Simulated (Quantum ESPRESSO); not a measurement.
# Input and output of a self-consistent single point for CoPdO2 (R-3m, 4 atoms in the cell) (Quantum ESPRESSO)

Level of theory: PBE, GBRV 1.5 ultrasoft (PBE) pseudopotentials (plane waves; Quantum ESPRESSO).

This input was run:

```fortran
&control
  calculation = 'scf',
  outdir = './tmp/',
  pseudo_dir = './',
  tprnfor = .true.,
  tstress = .true.,
/
&system
  ibrav = 0,
  nat = 4,
  ntyp = 3,
  ecutwfc = 50,
  ecutrho = 400,
  occupations = 'smearing',
  smearing = 'gaussian',
  degauss = 0.0099958,
  nspin = 2,
  starting_magnetization(1) = 0.176,
/
&electrons
  conv_thr = 1e-10,
  mixing_beta = 0.5,
/
ATOMIC_SPECIES
Co    58.9332  co_pbe_v1.2.uspp.F.UPF
Pd   106.4200  pd_pbe_v1.4.uspp.F.UPF
O     15.9990  o_pbe_v1.2.uspp.F.UPF
CELL_PARAMETERS angstrom
   1.4021971599     0.8095589077     5.8350400000
  -1.4021971599     0.8095589077     5.8350400000
   0.0000000000    -1.6191178154     5.8350400000
ATOMIC_POSITIONS crystal
Co    0.5000000000    0.5000000000    0.5000000000
Pd    0.0000000000    0.0000000000    0.0000000000
O     0.8875260000    0.8875260000    0.8875260000
O     0.1124740000    0.1124740000    0.1124740000
K_POINTS automatic
9 9 9  0 0 0
```

The program printed (abridged):

```
     Message from routine setup:
     using ibrav=0 with symmetry is DISCOURAGED, use correct ibrav instead
     G-vector sticks info
     --------------------
     sticks:   dense  smooth     PW     G-vecs:    dense   smooth      PW
     Sum        1875     929    319                36287    12727    2537

     bravais-lattice index     =            0
     lattice parameter (alat)  =      11.4433  a.u.
     unit-cell volume          =     268.1941 (a.u.)^3
     number of atoms/cell      =            4
     number of atomic types    =            3
     number of electrons       =        45.00
     number of Kohn-Sham states=           28
     kinetic-energy cutoff     =      50.0000  Ry
     charge density cutoff     =     400.0000  Ry
     scf convergence threshold =      1.0E-10
     mixing beta               =       0.5000
     number of iterations used =            8  plain     mixing
     Exchange-correlation= SLA  PW   PBE  PBE
                           (   1   4   3   4   0   0   0)

     crystal axes: (cart. coord. in units of alat)
               a(1) = (   0.231557   0.133690   0.963591 )
               a(2) = (  -0.231557   0.133690   0.963591 )
               a(3) = (   0.000000  -0.267379   0.963591 )

     reciprocal axes: (cart. coord. in units 2 pi/alat)
               b(1) = (  2.159294  1.246669  0.345928 )
               b(2) = ( -2.159294  1.246669  0.345928 )
               b(3) = (  0.000000 -2.493338  0.345928 )

     ./co_pbe_v1.2.uspp.F.UPF
     Pseudo is Ultrasoft + core correction, Zval = 17.0
     Using radial grid of  863 points,  6 beta functions with:
     Q(r) pseudized with  8 coefficients,  rinner =    1.200   1.200   1.200
                                                       1.200   1.200

     ./pd_pbe_v1.4.uspp.F.UPF
     Pseudo is Ultrasoft + core correction, Zval = 16.0
     Using radial grid of  887 points,  6 beta functions with:
     Q(r) pseudized with  8 coefficients,  rinner =    1.130   1.130   1.130
                                                       1.130   1.130

     ./o_pbe_v1.2.uspp.F.UPF
     Pseudo is Ultrasoft + core correction, Zval =  6.0
     Using radial grid of  737 points,  5 beta functions with:
     Q(r) pseudized with  8 coefficients,  rinner =    0.900   0.900   0.900
                                                       0.900   0.900

     atomic species   valence    mass     pseudopotential
     Co               17.00    58.93320     Co( 1.00)
     Pd               16.00   106.42000     Pd( 1.00)
     O                 6.00    15.99900     O ( 1.00)

     Starting magnetic structure
     atomic species   magnetization
     Co              0.176
     Pd              0.000
     O               0.000

     12 Sym. Ops., with inversion, found

   Cartesian axes

     site n.     atom                  positions (alat units)
         1        Co     tau(   1) = (   0.0000000   0.0000000   1.4453871  )
         2        Pd     tau(   2) = (   0.0000000   0.0000000   0.0000000  )
         3        O      tau(   3) = (   0.0000000   0.0000000   2.5656373  )
         4        O      tau(   4) = (   0.0000000   0.0000000   0.3251369  )

     number of k points=    85  Gaussian smearing, width (Ry)=  0.0100
                       cart. coord. in units 2pi/alat
        k(    1) = (   0.0000000   0.0000000   0.0000000), wk =   0.0013717
        k(    2) = (   0.0000000  -0.2770376   0.0384365), wk =   0.0082305
        k(    3) = (   0.0000000  -0.5540752   0.0768729), wk =   0.0082305
   [... 82 lines left out ...]

     Dense  grid:    36287 G-vectors     FFT dimensions: (  75,  75,  75)

     Smooth grid:    12727 G-vectors     FFT dimensions: (  54,  54,  54)

     Initial potential from superposition of free atoms

     starting charge      43.5000, renormalised to      45.0000

     negative rho (up, down):  3.857E-02 3.857E-02

     Self-consistent Calculation

     iteration #  1     ecut=    50.00 Ry     beta= 0.50
     Davidson diagonalization with overlap
     ethr =  1.00E-02,  avg # of iterations =  2.3

     negative rho (up, down):  3.772E-02 3.781E-02

     total energy              =    -558.05047383 Ry
     estimated scf accuracy    <       7.32144472 Ry

     total magnetization       =     2.30 Bohr mag/cell
     absolute magnetization    =     2.62 Bohr mag/cell

     iteration #  2     ecut=    50.00 Ry     beta= 0.50
     Davidson diagonalization with overlap
     ethr =  1.00E-02,  avg # of iterations =  2.8

     negative rho (up, down):  3.894E-02 3.903E-02

     total energy              =    -558.92097245 Ry
     estimated scf accuracy    <      20.11279043 Ry

     total magnetization       =     2.45 Bohr mag/cell
     absolute magnetization    =     2.82 Bohr mag/cell

     iteration #  3     ecut=    50.00 Ry     beta= 0.50
     Davidson diagonalization with overlap
     ethr =  1.00E-02,  avg # of iterations =  2.4

     negative rho (up, down):  3.902E-02 3.911E-02

     total energy              =    -560.55289620 Ry
     estimated scf accuracy    <      10.06630848 Ry

     total magnetization       =     0.52 Bohr mag/cell
     absolute magnetization    =     0.81 Bohr mag/cell

   [... 17 blocks of this kind left out ...]

     iteration # 21     ecut=    50.00 Ry     beta= 0.50
     Davidson diagonalization with overlap
     ethr =  2.41E-12,  avg # of iterations =  2.0

     negative rho (up, down):  3.921E-02 3.921E-02

     total energy              =    -561.74095105 Ry
     estimated scf accuracy    <          2.0E-10 Ry

     total magnetization       =    -0.00 Bohr mag/cell
     absolute magnetization    =     0.00 Bohr mag/cell

     iteration # 22     ecut=    50.00 Ry     beta= 0.50
     Davidson diagonalization with overlap
     ethr =  4.44E-13,  avg # of iterations =  2.0

     negative rho (up, down):  3.921E-02 3.921E-02

     Magnetic moment per site  (integrated on atomic sphere of radius R)
     atom   1 (R=0.128)  charge= 14.0509  magn= -0.0000
     atom   2 (R=0.134)  charge= 11.8094  magn=  0.0000
     atom   3 (R=0.128)  charge=  5.2346  magn=  0.0000
     atom   4 (R=0.128)  charge=  5.2346  magn=  0.0000

     End of self-consistent calculation

     Number of k-points >= 100: set verbosity='high' to print the bands.

     the Fermi energy is    15.3917 ev

!    total energy              =    -561.74095105 Ry
     estimated scf accuracy    <          3.2E-11 Ry
     smearing contrib. (-TS)   =      -0.00078719 Ry
     internal energy E=F+TS    =    -561.74016386 Ry

     The total energy is F=E-TS. E is the sum of the following terms:
     one-electron contribution =    -270.39281694 Ry
     hartree contribution      =     166.64947758 Ry
     xc contribution           =     -78.67563298 Ry
     ewald contribution        =    -379.32119153 Ry

     total magnetization       =     0.00 Bohr mag/cell
     absolute magnetization    =     0.00 Bohr mag/cell

     convergence has been achieved in  22 iterations

     negative rho (up, down):  3.921E-02 3.921E-02

     Forces acting on atoms (cartesian axes, Ry/au):

     atom    1 type  1   force =    -0.00000000    0.00000000   -0.00000000
     atom    2 type  2   force =     0.00000000    0.00000000    0.00000000
     atom    3 type  3   force =     0.00000000    0.00000000   -0.00230489
     atom    4 type  3   force =    -0.00000000    0.00000000    0.00230489

     Total force =     0.003260     Total SCF correction =     0.000011

     negative rho (up, down):  3.921E-02 3.921E-02
          total   stress  (Ry/bohr**3)                   (kbar)     P=      149.86
   0.00086058   0.00000000   0.00000000          126.60        0.00        0.00
  -0.00000000   0.00086058  -0.00000000           -0.00      126.60       -0.00
  -0.00000000   0.00000000   0.00133495           -0.00        0.00      196.38

   JOB DONE.
```

The run converged in 22 iterations.

The starting cell comes from a database of computed structures (which also holds hypothetical and non-ambient phases and stackings), without a prior relaxation at this level. Its lattice was rescaled by a random factor within 2.5 % of one. The starting moments vanished: the run ended non-magnetic, which need not be the lowest state. With a pressure of about 15 GPa the cell is away from its equilibrium volume at this level.

Cost on one core of a shared machine: roughly 10 min.
